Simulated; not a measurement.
Base system: HgS in the zinc blende structure (space group F-43m, No. 216; a = 5.8119 Å). Axes: x, y, z lie along the cube axes.

Calculations: LDA, PAW, 420 eV (spin-orbit coupling left out).

Before the change:

Pressure: 0.0 GPa
Band gap: 0 eV (at this level the valence and conduction bands touch at Γ)

Now apply this change: tensor shear ε_xy = +2.00 % (engineering shear γ = 0.0400); the atoms relax in the strained cell.

**Question.** How does this affect the pressure, valley order, largest internal atomic displacement and energy relative to the base?

**Answer.** The pressure (mean of the normal stresses, compression positive) hardly moves (0.0 GPa against -0.1 GPa); the valley order (the lowest conduction-band minima on the path, energy above the VBM, named in the base's zone) is Γ 0.03 eV; L along [1-1-1] 1.25 eV (the small energy at Γ comes from the shear splitting the bands that touch there in the base); the largest internal atomic displacement amounts to 0.033 Å; the energy rises by 3.1 meV/atom.

With Hg present, leaving out spin-orbit coupling can change the band edges. Whether these cells are dynamically stable was not tested. All final runs are without spin polarisation.
